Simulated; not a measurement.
Take Cu in the fcc (Cu type) structure (space group Fm-3m, No. 225; a = 3.6290 Å; relaxed with 0.1 eV smearing) as the base. Axes: x, y, z lie along the cube axes.

Computed with DFT with PBE, PAW potentials and a 420 eV plane-wave cutoff, no SOC, earlier PAW set.

Now apply this change: tensor shear ε_xy = +2.89 % (engineering shear γ = 0.0578), atoms relaxed at fixed cell.

Question: Predict the stress tensor and what it implies for the stiffness.

Answer: Stress of the strained cell less that of the base (GPa, compression positive):
```
    0.8    -4.6     0.0
   -4.6     0.8     0.0
    0.0     0.0    -0.1
```

Then −Δσ/γ with γ = 2ε = 0.0578 gives secant stiffness values (nonlinear terms included at this strain): C66 ≈ 80 GPa.

As a check, the harmonic strain energy −½ V₀ Δσ:ε is 10 meV/atom; the computed energy rise is 9.9 meV/atom.

Stability against distortions was not tested. All final runs are without spin polarisation.
